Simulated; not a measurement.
Surface: Si(100) 2x1 dimer surface, one row of 4 dimers, 5 layers, bottom layer H-capped and fixed, every top atom capped by Br; cell 7.7 x 15.3 Å; about 7 Å thick over its heavy atoms, 24 atoms held; the lower dihydride is canted and the layers over it are shifted sideways by a few tenths of an Å, alike in all states. Method: PBE-D3(BJ) (plane waves to 420 eV, PAW). k mesh 2 x 1 x 1. The slab states were run without spin polarisation. No spin-orbit coupling. Results hold for this slab, coverage and mesh. Energies are static: no zero-point or thermal part. Relaxed states are local minima reached from one prepared geometry each.

Two relaxed structures of one slab. First:

```
atom    x (Å)   y (Å)   z (Å)
------  -----  ------  ------
Si(7)   4.704   6.402   6.390
Si(32)  1.655   8.319   7.603
Si(34)  4.061   8.332   7.573
Si(38)  4.708  10.248   6.382
Br(60)  4.961   8.212   9.657
B(a0)   3.915   9.013  11.676
H(a1)   3.244   9.914  11.259
H(a2)   5.004   9.267  12.124
H(a3)   3.388   7.978  11.982
```

Second:

| atom | x (Å) | y (Å) | z (Å) |
|---|---|---|---|
| Si(7) | 4.696 | 6.416 | 6.388 |
| Si(32) | 1.662 | 8.321 | 7.591 |
| Si(34) | 4.075 | 8.314 | 7.637 |
| Si(38) | 4.697 | 10.210 | 6.387 |
| Br(60) | 5.868 | 7.399 | 12.227 |
| B(a0) | 4.243 | 8.059 | 11.481 |
| H(a1) | 4.608 | 8.296 | 9.042 |
| H(a2) | 4.131 | 9.242 | 11.366 |
| H(a3) | 3.406 | 7.258 | 11.200 |

**Question.** Which bonds form, break or change markedly between them, and what is the energy change?

**Answer.** 
```tsv
pair	first (Å)	second (Å)	change
Si(34)-Br(60)	2.27	5.01	breaks
Si(34)-H(a1)	4.09	1.50	forms
Br(60)-B(a0)	2.41	1.91	tightens
B(a0)-H(a1)	1.20	2.48	breaks
```
Energy change 0.00 eV.
